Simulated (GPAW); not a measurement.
Worked example: self-consistent single point of Li₂O (Fm-3m, 3 atoms in the cell) in GPAW.

Method: PBEsol, GPAW PAW datasets PBEsol (made by gpaw-setup) (plane waves; GPAW).

```xyz
3
Lattice="0.0000 2.2808 2.2808 2.2808 0.0000 2.2808 2.2808 2.2808 0.0000" Properties=species:S:1:pos:R:3 pbc="T T T"
Li     3.4212     3.4212     3.4212
Li     1.1404     1.1404     1.1404
O      0.0000     0.0000     0.0000
```

Reference input (self-consistent single point, DFT PBE, plane waves, GPAW PAW datasets PBE (gpaw-data 1.0.1)): mode = pw; ecut = 900 eV; xc = PBE; kpts = 6 6 6; mesh shift (steps) = 0 0 0; occupations.name = fermi-dirac; occupations.width = 0.02 eV; nbands = -8; convergence.forces = 0.001 eV/Å; convergence.bands = -6; symmetry.symmorphic = false; symmetry.tolerance = 0.0005. This run's input differs from it in these lines:

```diff
@@ -14,3 +14,3 @@
 calc = GPAW(mode={'name': 'pw', 'ecut': 900},
-            xc='PBE',
+            xc='PBEsol',
             kpts={'size': (6, 6, 6), 'gamma': True},
```

Its files differ too (potentials: GPAW PAW datasets PBEsol (made by gpaw-setup)).

Log, with long lists cut:

```
     iter     time        total  log10-change:
                         energy   eigst   dens  force
iter:   1 --:--:--   -15.566971   +0.77
iter:   2 --:--:--   -15.345541   -1.18  -0.80
iter:   3 --:--:--   -14.896340   -1.55  -0.85
iter:   4 --:--:--   -14.898427   -2.02  -1.05
iter:   5 --:--:--   -14.922620   -2.19  -1.29
iter:   6 --:--:--   -14.922142   -3.14  -2.28
iter:   7 --:--:--   -14.920548c  -4.18  -2.07
iter:   8 --:--:--   -14.920403c  -4.49  -2.77
iter:   9 --:--:--   -14.920407c  -6.27  -3.87
iter:  10 --:--:--   -14.920403c  -6.63  -3.49
iter:  11 --:--:--   -14.920403c  -7.41c -4.26c
iter:  12 --:--:--   -14.920403c  -8.74c -5.04c -16.66c
Converged after 12 iterations.

Dipole moment: (0.000000, -0.000000, -0.000000) |e|*Ang

Energy contributions relative to reference atoms: (reference = -2436.038683)

Kinetic:        +18.206127
Potential:      -16.565284
External:        +0.000000
XC:             -16.814363
Entropy (-ST):   -0.000000
Local:           +0.253117
SIC:             +0.000000
--------------------------
Free energy:    -14.920403
Extrapolated:   -14.920403

Showing only first 2 kpts
 Kpt  Band  Eigenvalues  Occupancy
  0     2      1.38192    2.00000
  0     3      1.38192    2.00000
  0     4      6.82169    0.00000
  0     5     13.43388    0.00000

  1     2      0.97181    2.00000
  1     3      0.97181    2.00000
  1     4      7.49648    0.00000
  1     5     13.74341    0.00000

Fermi level: 2.74961

Gap: 4.894 eV
Transition (v -> c):
   [... lines left out ...]
Direct gap: 5.440 eV
Transition at: (s=0, k=0, n=3, [0.00, 0.00, 0.00])
Energy (eV): -14.920403

Forces in eV/Ang:
  0 Li    0.00000   -0.00000    0.00000
  1 Li    0.00000    0.00000   -0.00000
  2 O     0.00000    0.00000    0.00000

Stress tensor:
    -0.011796     0.000000     0.000000
     0.000000    -0.011796    -0.000000
     0.000000    -0.000000    -0.011796
Stress (GPa, Voigt): [-1.8899 -1.8899 -1.8899 -0.      0.      0.    ]
```

The run converged in 12 iterations. GPAW prints stress with tension positive. Against the reference run the gap on the mesh goes from 5.044 to 4.894 eV.

At such cutoffs GPAW's stress carries a finite-basis (Pulay) error, which enters relaxed cells too; its log prints stress with tension positive.

The starting cell comes from a database of computed structures (which also holds hypothetical and non-ambient phases and stackings), without a prior relaxation at this level. Its lattice was rescaled by a random factor within 2.5 % of one.
